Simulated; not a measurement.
# P_Mg+V_O in rock-salt MgO

The numbers are results of PBE, PAW (plane waves to 420 eV), not measurements. A supercell of 64 sites (2×2×2 repeats of a cell of 8 atoms) was used; the energies come from a 2×2×2 shifted sampling of its zone. Sites at the start: the Mg site; O 2.13 Å away. Finite-size correction: monopole term and site-potential alignment. Dielectric constants: PBE linear response of the host. Host gap at this level: 4.46 eV. These values are not converged in cell size to better than tenths of an eV. The semilocal functional narrows the gap, so deep levels can fall outside it. Spin–orbit coupling is left out. Each state is the lowest found from its start.

Formation energies E_f are given with the Fermi level at the valence-band maximum. Chemical conditions: O-rich (Δμ(Mg) = -5.37 eV, Δμ(O) = 0.00 eV, Δμ(P) = -6.72 eV, bounded by P2O5 (Pnma); only phases computed here count, gases as isolated molecules at 0 K). Reference phases: Mg: hcp Mg, O: O2 molecule in a box, P: black phosphorus.

In at least one state atoms left their starting sites on relaxation (a large move, or an atom on the emptied site), so the name describes the start.

The name describes the start; the neighbours show where the atoms ended.

Charges with a result: +2, +1, 0, −1. Others weren't obtained, and one of them could lie lower, also by skipping a charge.

```json
[
 {"charge": "+2", "moment (μB)": "1.0", "point group": "Cs", "largest move off a lattice site (Å)": "0.38", "neighbours of the last P atom of the defect at the end (Å)": "O 1.72, O 1.72, O 2.42, O 2.42, O 2.42", "image correction with alignment (eV)": "0.64", "E_f, O-rich (eV)": "7.96"},
 {"charge": "+1", "moment (μB)": "not spin-polarised", "point group": "Cs", "largest move off a lattice site (Å)": "0.40", "neighbours of the last P atom of the defect at the end (Å)": "O 1.82, O 1.82, O 2.50, O 2.50, O 2.60", "image correction with alignment (eV)": "0.12", "E_f, O-rich (eV)": "9.92"},
 {"charge": "0", "moment (μB)": "1.0", "point group": "Cs", "largest move off a lattice site (Å)": "0.65", "neighbours of the last P atom of the defect at the end (Å)": "O 1.85, O 2.43, O 2.43, Mg 2.58, O 2.60, Mg 2.68, Mg 2.68", "image correction with alignment (eV)": "0.00", "E_f, O-rich (eV)": "13.39"},
 {"charge": "−1", "moment (μB)": "not spin-polarised", "point group": "Cs", "largest move off a lattice site (Å)": "1.34", "neighbours of the last P atom of the defect at the end (Å)": "O 1.93, Mg 2.32, Mg 2.39, Mg 2.40, Mg 2.53, O 2.74, O 2.74", "image correction with alignment (eV)": "0.31", "E_f, O-rich (eV)": "16.36"}
]
```

Point groups are those of the whole cell at tolerances of 0.03 and 0.1 Å ("near" where only the looser one holds); none is given for unsettled states.

Transition levels above the valence-band maximum: ε(+2/+1) = 1.96 eV; ε(+1/0) = 3.47 eV; ε(0/−1) = 2.98 eV. On the lower envelope of the bound states, inside the gap: (+2/+1) at 1.96 eV; (+1/−1) at 3.22 eV; the others aren't thermodynamic.

Flagged in the runs: a strain field that reaches the edge of the cell.

All states together cost around 120 core-minutes (rough).
